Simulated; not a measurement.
Take InP in the zinc blende structure (space group F-43m, No. 216; a = 5.9070 Å) as the base.

The other end (x = 1) is AlP in the zinc blende structure (space group F-43m, No. 216): 20.56 Å³/atom, gap 1.93 eV.

Computed with r2SCAN, without spin-orbit coupling.

Al replaces a fraction x of In; each row is one arrangement (x, atoms in the cell, starting space group or random), fully relaxed.

One change was made to it. Results:

| quantity | base | after |
|---|---|---|
| mean first-shell distances | – | In–P 2.547 Å (end compound 2.558 Å), Al–P 2.403 Å (end compound 2.372 Å) |
| band gap | 1.03 eV | 1.56 eV |
| deviation of the volume from the linear (Vegard-type) interpolation | – | -0.6 % |

Name the change that was made.
A) x(Al) = 0.25, 8 atoms, Cm
B) x(Al) = 0.25, 8 atoms, I-42m
C) x(Al) = 0.5, 4 atoms, R3m
D) x(Al) = 0.75, 8 atoms, Amm2
E) x(Al) = 0.5, 8 atoms, I-42d

A, x(Al) = 0.25, 8 atoms, Cm. For comparison, the band gap in the other runs: x(Al) = 0.75, 8 atoms, Amm2 gives 1.70 eV; x(Al) = 0.5, 4 atoms, R3m gives 1.68 eV; x(Al) = 0.25, 8 atoms, I-42m gives 1.66 eV; x(Al) = 0.5, 8 atoms, I-42d gives 2.00 eV.

These are small ordered cells, not random alloys; other orderings at the same x differ. Whether these cells are dynamically stable was not tested.
